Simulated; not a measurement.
For PtSe2 (P-3m1, No. 164, 3 atoms in the cell; start COD 1537202), PBE (PAW) gives:

equilibrium lattice constant a: 3.752 Å
c axis length: 6.467 Å
bulk modulus B0: 2.36 GPa

### Question
What does r²SCAN (plane waves, PAW) give for the same quantities?

### Answer

- lattice constant a: 3.717 Å (drops by 0.9 %)
- lattice parameter c: 5.828 Å (falls by 9.9 %)
- bulk modulus: 10.7 GPa (grows by 350 %)

Changes are worked out from the printed values.

PtSe2 is layered, and neither level has a dispersion correction here. The weak binding between layers is therefore poorly described, which leaves c too long and the bulk modulus too soft, most of all in PBE. The COD start cell has 20.18 Å³/atom, well below both relaxed cells.

Unless a cell is named, each level is at its own relaxed cell (PBE 26.28, r²SCAN 23.24 Å³/atom).

Levels without +SOC leave out spin–orbit coupling, which shifts energies and cells of such heavy elements.

Caveats: the bulk modulus is −V dP/dV from two relaxed cells at ±2 % in volume (PBE, r²SCAN); the relaxation could not lower the start's symmetry, so the cell can be a saddle point above a distorted one (PBE, r²SCAN). The program's density-functional and Hartree–Fock values are scalar-relativistic unless marked +SOC, with PAW data made under PBE.
